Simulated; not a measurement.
3C-SiC (zinc blende, strained to I-4m2), PBEsol with spin-orbit coupling, rigid bands: Condition of this run: biaxial stress xx = yy = -2 GPa (compression positive) (the target of the relaxation). band gap 1.16 eV, N_c = 5.39e18 cm⁻³ and N_v = 5.12e19 cm⁻³ at 300 K, conductivity masses along z (a = (0.00, 2.19, 2.17) Å; b = (2.19, 0.00, 2.17) Å; c = (2.19, 2.19, 0.00) Å) of 0.555 mₑ (electrons) and 0.686 mₑ (holes). Take k_BT = 0.02585 eV.

Problem. Find the intrinsic carrier density and the intrinsic Fermi level.

Solution. n_i = √(N_c N_v) exp(−E_g/2k_BT) = 1.66e19 × exp(−22.44) = 3.0e9 cm⁻³. The level lies (k_BT/2) ln(N_v/N_c) = 29 meV from mid-gap (positive towards the conduction band). Each 0.1 eV added to the gap lowers n_i by a factor of 6.9.

Problem. What thermal injection velocity √(2k_BT/πm) limits a ballistic channel along the direction named?

Solution. 7.22e6 cm/s for electrons and 6.50e6 cm/s for holes, a ratio of √(m_h/m_e) = 1.11, for dilute carriers.

Problem. A film of it is 5 nm thick, with its normal along the direction named. Estimate the confinement energies in an infinite well.

Solution. ħ²π²/(2m t²) = 0.376 eV·nm²/(m/mₑ × t²) gives 27.1 meV for electrons and 21.9 meV for holes, so the gap would widen to about 1.21 eV. Finite barriers and nonparabolic bands lower this, and with several valleys or bands each has its own mass along the normal and, under strain, its own edge, so the lowest level isn't set by this average.

Rigid, parabolic bands with the computed gap, which PBEsol puts far too low, so that n_i is orders of magnitude above that of real SiC; masses take one relaxation time for all states.
